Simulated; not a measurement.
Input and output of a zone-centre phonon calculation for MoS₂ in its metallic form with octahedral Mo (1T-type layers, not the usual semiconducting 2H phase; R-3m, 3 atoms in the cell).

Computed with LDA (PW92), default PAW files made with PBE (plane waves).

```xyz
3
Lattice="1.6029 0.9254 6.3570 -1.6029 0.9254 6.3570 0.0000 -1.8508 6.3570" Properties=species:S:1:pos:R:3 pbc="T T T"
Mo     0.0000     0.0000     0.0000
S      0.0000     0.0000     4.7458
S      0.0000     0.0000    14.3251
```

Reference input (self-consistent single point, DFT, LDA (PW92), plane waves, default PAW files made with PBE): basis.ecutwfc = 420 eV; kpoints.mp_grid.grid = 12 12 12; hamiltonian.xc = lda; hamiltonian.pseudopotentials = {kind: paw} (the program's default PAW files); scf.occupations.method = fermi_dirac; scf.occupations.width = 0.1 eV. This run's input differs from it in these lines:

Input:
```diff
@@ -10,3 +10,3 @@
 basis:
-  ecutwfc: 420.0
+  ecutwfc: 210.0
 kpoints:
@@ -18,6 +18,4 @@
   occupations: { method: fermi_dirac, width: 0.1 }
-output:
-  forces: true
-  eigenvalues: true
-  stress: true
+phonons:
+  method: dfpt
```

Output, abridged:

```
SCF iter   1: F=—  HF=-6580.851438 eV  |F-HF|=—  |Δ(HF+E_count)|=         —  Δρ=3.31e-2  dr2=4.91e-1  ethr=1.77e-3  ⟨swp⟩=5.2  Hψ=39603  notcnv=0
all-band conjugate gradients solve this SCF's bands
preconditioner: auto → LDOS
SCF iter   2: F=—  HF=-6580.762437 eV  |F-HF|=—  |Δ(HF+E_count)|=   8.90e-2  Δρ=1.79e-2  dr2=2.87e-1  ethr=1.77e-3  ⟨swp⟩=2.0  Hψ=19992  notcnv=0
   [... lines left out ...]
SCF iter   6: F=—  HF=-6580.709668 eV  |F-HF|=—  |Δ(HF+E_count)|=   1.84e-6  Δρ=2.94e-5  dr2=6.75e-7  ethr=7.46e-8  ⟨swp⟩=1.1  Hψ=8178  notcnv=0
SCF iter   7: F=—  HF=-6580.709668 eV  |F-HF|=—  |Δ(HF+E_count)|=   5.75e-7  Δρ=4.24e-6  dr2=1.42e-8  ethr=2.60e-9  ⟨swp⟩=2.7  Hψ=13000  notcnv=0
SCF iter   8: F=—  HF=-6580.709668 eV  |F-HF|=—  |Δ(HF+E_count)|=  8.02e-10  Δρ=5.49e-7  dr2=1.01e-10  ethr=5.46e-11  ⟨swp⟩=2.7  Hψ=13337  notcnv=0
SCF iter   9: F=-6580.709668 eV  HF=-6580.709668 eV  |F-HF|=9.09e-13  |Δ(HF+E_count)|=  4.18e-11  Δρ=6.10e-8  dr2=1.75e-12  ethr=1.00e-12  ⟨swp⟩=6.0  Hψ=35304  notcnv=0
SCF 1 converged in 9 iterations: F = -6580.709668 eV  dr2 = 1.75e-12
DFPT response loops at Γ: preconditioner auto → Kerker (q_TF=auto, 2.397 Å⁻¹) (partly filled bands, converged f_vac=0.015) …
Free energy (F): -6580.709668 eV
Internal energy: -6580.663185 eV  (E = F + TS)
E sigma→0 (E₀):  -6580.686426 eV
Entropy (-TS):   -0.046483 eV (-15.494 meV/atom)
Fermi energy:    9.948336 eV
--- Phonons (Γ-DFPT): 4 representative perturbations + reference, on 476 of 1728 k-points (Σ response iterations 12) ---
  k mesh reduced under 2 symmetry operations, with k and −k counted as one. Each operation leaves every solved perturbation unchanged …
  ASR residual: 2.329e-3 → 0.000e0 eV/Å²; symmetrization residual: 2.804e-6 eV/Å²
  ASR residual per site (eV/Å²): 2.33e-3 4.26e-5 4.26e-5
  Γ frequencies (cm⁻¹): 0.00 0.00 0.00 165.69 165.69 225.52 225.52 320.91 341.44
  non-analytic LO–TO correction: not included (Born effective charges unavailable; polar crystals: no LO–TO splitting at Γ)
```

The run converged in 9 iterations. 

Summary of the result:
- Free energy E − TS (on the zero of these files) = -6580.7097 eV
- Fermi level (on the code's own zero) = 9.95 eV
- Zone-centre frequencies (cm⁻¹; negative means imaginary) = 0, 0, 0, 166, 166, 226, 226, 321, 341

The starting cell comes from a database of computed structures (which also holds hypothetical and non-ambient phases and stackings), without a prior relaxation at this level. The reference run finds forces of 0.9 eV/Å on the S atoms, so the frequencies are not those of the equilibrium structure. Its lattice was rescaled by up to half a per cent. Spin polarisation is off. The cutoff lies below the one recommended for these files.

Cost on one core of a shared machine: roughly 2 min.
